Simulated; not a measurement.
```yaml
crystal:
  lattice:
    - [4.07765, 0.00000, 0.00000]
    - [0.00000, 4.07765, 0.00000]
    - [0.00000, 0.00000, 56.09720]
  atoms:
    - { symbol: Mg, position: [0.00000, 0.00000, 0.00045] }
    - { symbol: S, position: [0.50000, 0.00000, 0.02551] }
    - { symbol: Mg, position: [0.50000, 0.50000, 0.05051] }
    - { symbol: S, position: [0.00000, 0.50000, 0.07544] }
    - { symbol: Mg, position: [0.00000, 0.00000, 0.10040] }
    - { symbol: S, position: [0.50000, 0.00000, 0.12534] }
    - { symbol: Mg, position: [0.50000, 0.50000, 0.15030] }
    - { symbol: S, position: [0.00000, 0.50000, 0.17523] }
    - { symbol: Mg, position: [0.00000, 0.00000, 0.20019] }
    - { symbol: S, position: [0.50000, 0.00000, 0.22513] }
    - { symbol: Mg, position: [0.50000, 0.50000, 0.25009] }
    - { symbol: S, position: [0.00000, 0.50000, 0.27503] }
    - { symbol: Mg, position: [0.00000, 0.00000, 0.29999] }
    - { symbol: S, position: [0.50000, 0.00000, 0.32493] }
    - { symbol: Mg, position: [0.50000, 0.50000, 0.34990] }
    - { symbol: S, position: [0.00000, 0.50000, 0.37483] }
    - { symbol: Mg, position: [0.00000, 0.00000, 0.39980] }
    - { symbol: S, position: [0.50000, 0.00000, 0.42474] }
    - { symbol: Mg, position: [0.50000, 0.50000, 0.44971] }
    - { symbol: S, position: [0.00000, 0.50000, 0.47465] }
    - { symbol: Mg, position: [0.00000, 0.00000, 0.49962] }
    - { symbol: S, position: [0.50000, 0.00000, 0.52457] }
    - { symbol: Mg, position: [0.50000, 0.50000, 0.54954] }
    - { symbol: S, position: [0.00000, 0.50000, 0.57448] }
    - { symbol: Mg, position: [0.00000, 0.00000, 0.59946] }
    - { symbol: S, position: [0.50000, 0.00000, 0.62440] }
    - { symbol: Mg, position: [0.50000, 0.50000, 0.64937] }
    - { symbol: S, position: [0.00000, 0.50000, 0.67432] }
    - { symbol: Mg, position: [0.00000, 0.00000, 0.69929] }
    - { symbol: S, position: [0.50000, 0.00000, 0.72423] }
    - { symbol: Mg, position: [0.50000, 0.50000, 0.74920] }
    - { symbol: S, position: [0.00000, 0.50000, 0.77414] }
    - { symbol: Mg, position: [0.00000, 0.00000, 0.79912] }
    - { symbol: S, position: [0.50000, 0.00000, 0.82405] }
    - { symbol: Mg, position: [0.50000, 0.50000, 0.84900] }
    - { symbol: S, position: [0.00000, 0.50000, 0.87386] }
    - { symbol: Zn, position: [0.00000, 0.00000, 0.89655] }
    - { symbol: Se, position: [0.50000, 0.00000, 0.92187] }
    - { symbol: Zn, position: [0.50000, 0.50000, 0.94719] }
    - { symbol: Se, position: [0.00000, 0.50000, 0.97253] }
```

All values below come from PBE (plane waves to 420 eV, PAW). No spin–orbit coupling; PBE gaps are too small against experiment. Its k-point mesh 6×6×1, Fermi–Dirac width 0.01 eV.

Problem. This cell holds two materials in layers. Name them, and give its gap.

Solution. A (001) superlattice of 18 double layers of MgS and 2 of ZnSe (both in the zinc blende type), in-plane lattice that of Ge; the cell holds Mg18S18Zn2Se2; its two interfaces are unlike, and offsets are their mean (MgS held in this type, which need not be the stable form).
The strain of bulk MgS held on this lattice, in plane and along the normal comes out as +1.20 %, then -1.73 %. The strain of bulk ZnSe held on this lattice, in plane and along the normal is +0.59 %, then -0.68 % and the PBE gap of the superlattice over the mesh and listed points off it is 2.20 eV.
